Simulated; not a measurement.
Response to strain in Pd

Base system: Pd in the fcc (Cu type) structure (space group Fm-3m, No. 225; a = 3.945 Å; relaxed with 0.1 eV smearing). Axes: x, y, z lie along the cube axes.

Strains are applied to the cell and any free atomic positions relax; under biaxial strain the out-of-plane vector relaxes too.

Calculations: PBE, PAW, 420 eV (scalar-relativistic without spin-orbit coupling).

Notes on the quantities. pressure: mean of the normal stresses, compression positive; energy relative to the base: free energy F.

| variant | space group | pressure | energy relative to the base | shortest interatomic distance |
|---|---|---|---|---|
| base | Fm-3m (No. 225) | 0.0 GPa | 0 meV/atom | 2.790 Å |
| biaxial strain −1.34 %, plane normal [001], relaxed out of plane | I4/mmm (No. 139) | 1.3 GPa | +2.5 meV/atom | 2.752 Å |
| isotropic strain +4.35 % | Fm-3m (No. 225) | -14.9 GPa | +112 meV/atom | 2.911 Å |
| uniaxial strain ε_yy = −2.96 % | I4/mmm (No. 139) | 5.5 GPa | +9.0 meV/atom | 2.749 Å |
| uniaxial strain ε_zz = −0.83 % | I4/mmm (No. 139) | 1.4 GPa | +0.7 meV/atom | 2.778 Å |
| tensor shear ε_yz = +1.82 % | Immm (No. 71) | 0.2 GPa | +4.6 meV/atom | 2.739 Å |

No phonon test of stability was made. The final runs are not spin-polarised. Pd lies near a magnetic instability that expansion can trigger; it was not tested.
